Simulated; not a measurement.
Consider a periodic stack without vacuum, fcc Al (1 1 1) on beta Si3N4 (0 0 1), 3 H added to 7 surface sites at each interface (film strained to the substrate, started from cuts of the bulks and a machine-learned relaxation): substrate slab Si30N40, film Al28H6, surface cells [[0, 1], [-1, 0]] and [[1, -3], [3, -2]], film strained by +1.3 and +1.3 %, outermost planes NSi/NSi and Al/Al as cut, which need not be the usual terminations and can put a slab off its formula. Its start:

```
CELL_PARAMETERS angstrom
      7.66371     0.00000     0.01409
      3.83185     6.63697     0.01407
      1.96251    -3.29165    25.40401
ATOMIC_POSITIONS crystal
  Si 0.13278 0.63564 0.08282
  Si 0.38395 0.78836 0.02810
  Si 0.17830 0.22033 0.08128
  Si 0.80022 0.42707 0.02600
  Si 0.75384 0.84313 0.02976
  Si 0.54843 0.27242 0.08263
  N  0.28963 0.37145 0.07833
  N  0.64510 0.68967 0.02508
  N  0.29064 0.73908 0.08565
  N  0.25425 0.04367 0.02517
  N  0.91666 0.38464 0.08364
  N  0.66648 0.30326 0.02613
  N  0.01235 0.70097 0.02698
  N  0.65182 0.01360 0.08660
  Si 0.07594 0.69483 0.19897
  Si 0.32947 0.84816 0.14264
  Si 0.12056 0.28096 0.19828
  Si 0.74311 0.48032 0.14171
  Si 0.69920 0.89324 0.14324
  Si 0.48989 0.32678 0.19859
  N  0.22999 0.43263 0.19679
  N  0.59071 0.74095 0.14102
  N  0.22479 0.80779 0.19957
  N  0.21483 0.10899 0.14012
  N  0.85890 0.43172 0.19866
  N  0.59376 0.36793 0.14079
  N  0.96174 0.74131 0.14109
  N  0.60199 0.06586 0.19978
  Si 0.01761 0.75231 0.31376
  Si 0.27140 0.90498 0.25708
  Si 0.06242 0.33843 0.31348
  Si 0.68568 0.53582 0.25630
  Si 0.64090 0.94924 0.25710
  Si 0.43142 0.38310 0.31297
  N  0.17031 0.49135 0.31367
  N  0.53240 0.79688 0.25683
  N  0.16652 0.86517 0.31461
  N  0.16013 0.16618 0.25596
  N  0.80082 0.48881 0.31368
  N  0.53539 0.42459 0.25580
  N  0.90282 0.79827 0.25639
  N  0.54260 0.12214 0.31422
  Si 0.95938 0.80992 0.42827
  Si 0.21239 0.96234 0.37205
  Si 0.00272 0.39628 0.42841
  Si 0.62713 0.59279 0.37075
  Si 0.58193 0.00661 0.37155
  Si 0.37271 0.43993 0.42676
  N  0.11017 0.54977 0.43008
  N  0.47267 0.85487 0.37338
  N  0.10663 0.92422 0.43028
  N  0.10079 0.22372 0.37150
  N  0.74161 0.54742 0.42856
  N  0.47767 0.48082 0.37022
  N  0.84386 0.85699 0.37140
  N  0.48357 0.17976 0.42917
  Si 0.89541 0.86842 0.54298
  Si 0.15093 0.01874 0.48908
  Si 0.94031 0.45293 0.54437
  Si 0.56817 0.65256 0.48586
  Si 0.51918 0.06917 0.48752
  Si 0.31284 0.50657 0.54095
  N  0.04746 0.60804 0.54682
  N  0.41105 0.91626 0.49124
  N  0.04280 0.97702 0.54602
  N  0.04463 0.28000 0.48669
  N  0.68687 0.59652 0.54199
  N  0.41415 0.54576 0.48315
  N  0.78229 0.91145 0.48569
  N  0.42804 0.24843 0.54312
  Al 0.68081 0.36297 0.65800
  Al 0.22414 0.57686 0.66383
  Al 0.81873 0.69619 0.66411
  Al 0.53666 0.69492 0.61128
  Al 0.05660 0.96750 0.62312
  Al 0.44312 0.19219 0.61532
  Al 0.07520 0.29394 0.65829
  Al 0.11228 0.03741 0.73587
  Al 0.68199 0.18769 0.74557
  Al 0.26382 0.32522 0.74202
  Al 0.81665 0.48265 0.75012
  Al 0.39710 0.62570 0.74523
  Al 0.96488 0.77513 0.75189
  Al 0.52969 0.91478 0.74580
  Al 0.51397 0.72869 0.83399
  Al 0.10020 0.85762 0.84709
  Al 0.68176 0.00427 0.83588
  Al 0.23054 0.14020 0.83126
  Al 0.82642 0.27408 0.83544
  Al 0.38822 0.43078 0.83322
  Al 0.97892 0.56355 0.83523
  Al 0.95622 0.38553 0.92704
  Al 0.53564 0.52211 0.91818
  Al 0.12720 0.63108 0.95241
  Al 0.67691 0.78986 0.91457
  Al 0.22054 0.01203 0.95026
  Al 0.74651 0.15739 0.95494
  Al 0.38544 0.21358 0.91505
  H  0.68735 0.14023 0.62265
  H  0.47728 0.94827 0.60951
  H  0.35246 0.62194 0.58253
  H  0.70174 0.96682 0.98478
  H  0.00491 0.98761 0.95392
  H  0.31887 0.39529 0.96604
```

The start was prepared with a machine-learned potential, and the result is one local minimum, with the in-plane cell held and forces under 0.04 eV/Å; the film can end far from its bulk form.

Computed with PBE (plane waves to 420 eV, PAW). No spin–orbit coupling; the runs are not spin-polarised; PBE gaps are too small against experiment. Its k-point mesh 4×4×1, Fermi–Dirac width 0.05 eV.

Predict the relaxed interface.

The interface area is 50.9 Å². The period comes out as 25.36 Å and the gaps along the normal between the outermost atoms of slab and film (the film's H included, so not the Al–substrate spacing) at the two interfaces are 1.00 and 1.05 Å. The Al–N contacts across the interfaces within 1.22 times the sum of covalent radii is 6, mean 1.86 Å, the Al–Si contacts across the interfaces within 1.22 times the sum of covalent radii is 5, mean 2.69 Å and the H–Si contacts across the interfaces within 1.22 times the sum of covalent radii is 2, mean 1.51 Å.
